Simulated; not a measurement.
Consider LiNbO$_{2}$ (space group P6_3/mmc, No. 194; a = 2.892 Å, c = 10.393 Å).

One thing is altered: full substitution O → Se, then cell and atoms are relaxed.

Levels (PAW): PBEsol (420 eV, no SOC); PBEsol+SOC (420 eV, with spin-orbit coupling).

The geometry is relaxed with PBEsol.

| Quantity | Result |
|---|---|
| PBEsol valence-band top at Γ | 0.00, -0.86, -1.87 eV |
| PBEsol hole mass | 0.78 mₑ (at Γ) |
| PBEsol band gap | 0.68 eV |

Question: How does going to PBEsol+SOC change the valence-band top at Γ, hole mass and band gap?

Answer: The valence-band top at Γ (three highest Kramers pairs, from the VBM) changes from 0.00, -0.86, -1.87 eV to 0.00, -0.86, -1.77 eV; the hole mass becomes 0.77 mₑ (at Γ) (PBEsol: 0.78 mₑ (at Γ)); the band gap is still 0.68 eV.

Single points use the geometry relaxed with PBEsol. Differences between runs with and without spin-orbit coupling are approximate. Effective masses come from finite differences of ±0.01 Å⁻¹. No phonon test of stability was made. For LiNbSe2 in this form, whether it has been made was not checked.
